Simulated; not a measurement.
The reference is AlN in the wurtzite structure (space group P6_3mc, No. 186; a = 3.1302 Å, c = 5.0180 Å). Axes: x lies along a and z along c of the hexagonal cell.

Computed with PBE, PAW, 420 eV (no spin-orbit coupling).

For the base:

| Quantity | Result |
|---|---|
| Band gap | 4.03 eV |

One thing is altered: biaxial strain −0.60 %, plane normal [001], relaxed out of plane (Cartesian); in-plane vectors clamped, the third vector and the atoms free.

Problem. Estimate the electron mass in the strained crystal. Does its in-plane value change noticeably from the base?

Solution. The electron mass comes out as 0.28 mₑ out of plane, 0.30 mₑ in plane (at Γ). The in-plane mass of the base is also 0.30 mₑ, so it hardly changes.

Problem. What happens to the band gap?

Solution. The band gap goes up by 0.12 eV (4.03 eV → 4.15 eV).

Effective masses come from finite differences of ±0.01 Å⁻¹. Whether these cells are dynamically stable was not tested.
